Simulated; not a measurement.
Consider YN in the rock salt structure (space group Fm-3m, No. 225; a = 4.856 Å). Axes: x, y, z lie along the cube axes.

All numbers come from Kohn–Sham DFT with the PBEsol functional, run with PAW and 420 eV plane waves, no spin-orbit coupling.

For the base:

```
Property                           Result
-----------------------------  ----------
Band gap                          0.08 eV
Pressure                          0.0 GPa
Shortest interatomic distance  4.588 bohr
```

The change: tensor shear ε_xz = −3.61 % (engineering shear γ = -0.0722); the atoms relax in the strained cell.

Task: What does the calculation give for the energy relative to the base, band gap, pressure and shortest interatomic distance after the change?

Result: The energy grows by 29 meV/atom; the band gap becomes zero (base: 0.08 eV); the pressure (mean of the normal stresses, compression positive) remains 0.0 GPa; the shortest interatomic distance remains 4.588 bohr.

The mesh was chosen for an insulator and is coarse for the gapless case. Stability against distortions was not tested. The base started in Pnma and relaxed to Fm-3m at this level. The final runs are not spin-polarised. The zero or small gap of YN can change with the level of theory.
